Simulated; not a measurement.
A structure of (Si,C) alloy cell CSi15 (diamond start) off equilibrium:

```
CELL_PARAMETERS angstrom
      0.00000     5.31894     5.31894
      5.31894     0.00000     5.31894
      5.31894     5.31894     0.00000
ATOMIC_POSITIONS crystal
  Si 0.37196 0.37601 0.37601
  Si 0.36082 0.41755 0.86082
  Si 0.36082 0.86082 0.41755
  Si 0.36082 0.86082 0.86082
  Si 0.87601 0.37601 0.37601
  Si 0.87601 0.37601 0.87196
  Si 0.87601 0.87196 0.37601
  Si 0.91755 0.86082 0.86082
  Si 0.25307 0.24693 0.24693
  Si 0.25307 0.24693 0.75307
  Si 0.25307 0.75307 0.24693
  C  0.25000 0.75000 0.75000
  Si 0.75000 0.25000 0.25000
  Si 0.74693 0.24693 0.75307
  Si 0.74693 0.75307 0.24693
  Si 0.74693 0.75307 0.75307
```

All values below come from PBE (plane waves to 420 eV, PAW). Scalar-relativistic, without spin–orbit coupling. Its k-point mesh 4×4×4, Fermi–Dirac width 0.01 eV.

What forces act on the atoms (eV/Å, in the order given), and what is the pressure?


```csv
atom,Fx,Fy,Fz
Si1,-0.027,0.027,0.027
Si2,-0.198,0.198,-0.198
Si3,-0.198,-0.198,0.198
Si4,0.198,0.198,0.198
Si5,-0.027,-0.027,-0.027
Si6,0.027,0.027,-0.027
Si7,0.027,-0.027,0.027
Si8,0.198,-0.198,-0.198
Si9,0.272,0.000,0.000
Si10,0.000,-0.272,0.000
Si11,0.000,0.000,-0.272
C12,0.000,0.000,0.000
Si13,0.000,0.000,0.000
Si14,0.000,0.000,0.272
Si15,0.000,0.272,0.000
Si16,-0.272,0.000,0.000
```

Pressure: 0.79 GPa.
